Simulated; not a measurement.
End structure of Pt on the 1x1 (101) surface of anatase TiO2 (cut with top plane O), one in a 2x1 cell, started at the site 'hollow O-O-O over O at depth 4.4 Å':

Host crystal: anatase TiO2, with a band gap (PBE, scalar-relativistic without spin-orbit coupling).

```xyz
37
Lattice="7.5975 0.0000 0.0000 1.8994 5.2090 0.0000 0.0000 0.0000 28.5000" Properties=species:S:1:pos:R:3 pbc="T T T"
O      1.8994     2.2734     9.5548
O      5.6981     2.2734     9.5548
Ti     1.8994     3.8696    10.4672
Ti     5.6981     3.8696    10.4672
O      3.7988     4.3968    10.2347
O      7.5975     4.3968    10.2347
O      3.7988     0.6610    10.9426
O      7.5975     0.6610    10.9426
Ti     1.8994     1.0646    10.9433
Ti     5.6981     1.0646    10.9433
O      1.8994     2.8956    11.9562
O      5.6981     2.8956    11.9562
O      1.8994     0.6402    13.0347
O      5.6981     0.6402    13.0347
Ti     1.9020     2.4144    13.9475
Ti     5.6983     2.4143    13.9478
O      3.7917     2.8509    13.9570
O      7.6032     2.8192    14.0303
O      1.8956     4.3431    14.5121
O      5.7012     4.3228    14.5441
Ti     3.8010     4.7504    14.5431
Ti     7.5936     4.7739    14.5698
O      1.9789     1.2851    15.4513
O      5.6036     1.3322    15.4372
O      3.7312     4.2315    16.5899
O      7.6734     4.3929    16.6058
Ti     1.8036     0.9377    17.4804
Ti     5.7113     1.0634    17.5511
O      3.8155     1.3797    17.5321
O      7.5845     1.6419    17.1428
O      1.8758     2.5975    18.3931
O      5.7182     2.8661    18.3343
Ti     3.7460     3.3014    18.1019
Ti     7.6592     3.3830    18.0653
O      3.9148     4.9854    19.0751
O      7.4900     5.0968    19.0872
Pt     1.9052     5.0768    19.1979
```

Model: 37-atom slab, 9.4 Å thick at the start under the adsorbate (thin: gaps and levels are the slab's own), 3x4x1 mesh, Fermi-Dirac 0.01 eV, dipole correction, 14 atoms held, the rest relaxed; no symmetry held; spin-polarised, no spin-orbit, no U, no dispersion correction. The starting moment vanished. At the end it is bonded to 2 O + 4 Ti. In PBE it is, or lies within 0.03 eV of, the lowest of the starts that converged.

A negative adsorption energy means that the adsorbate is more stable on the surface than in its reference.

Predict the change of the step from the bottom to the top vacuum level, against the clean slab from PBE run with an electronic-structure code.

-0.091 eV

Predict the gap of the slab on its k-mesh from PBE.

1.26 eV

Give the adsorption energy against an atom of fcc Pt at the level PBE.

2.70 eV

What is the computed highest filled level below the top vacuum level (PBE)?

6.02 eV
